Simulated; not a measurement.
The parent structure is MoS$_{2}$ in the 2H-MoS2 type structure (space group P6_3/mmc, No. 194; a = 3.109 Å, c = 11.709 Å as relaxed with PBEsol-D3(BJ), which puts the layers closer together than measured; layered, stacked along the Cartesian z axis).

It is then changed as follows: a hydrostatic pressure of 3 GPa.

Levels (PAW): PBEsol-D3(BJ) (420 eV, without spin-orbit coupling); r2SCAN (500 eV, spin-orbit coupling left out); HSE06 (420 eV, scalar-relativistic without spin-orbit coupling).

One geometry, relaxed with PBEsol-D3(BJ), under each level:

| level | band gap | lowest conduction level above the VBM at special points |
|---|---|---|
| PBEsol-D3(BJ) | 0.35 eV | K 0.99 eV; H 1.04 eV; M 1.58 eV; L 1.61 eV |
| r2SCAN | [?] | [?] |
| HSE06 | 0.89 eV | K 1.51 eV; H 1.52 eV; M 2.21 eV; Γ 2.67 eV |

Give the withheld r2SCAN results.


- r2SCAN, band gap: 0.51 eV
- r2SCAN, lowest conduction level above the VBM at special points: K 1.12 eV; H 1.13 eV; M 1.69 eV; L 1.73 eV

Single points use the geometry relaxed with PBEsol-D3(BJ), whose too short layer spacing affects the gaps at every level. Their cutoffs differ, which shifts pressures a little. The hybrid gap comes from the SCF mesh plus the semilocal run's edge points and a few special points and is an upper bound. Load acts through the strain it causes; cell and atoms are relaxed under it. No phonon test of stability was made.
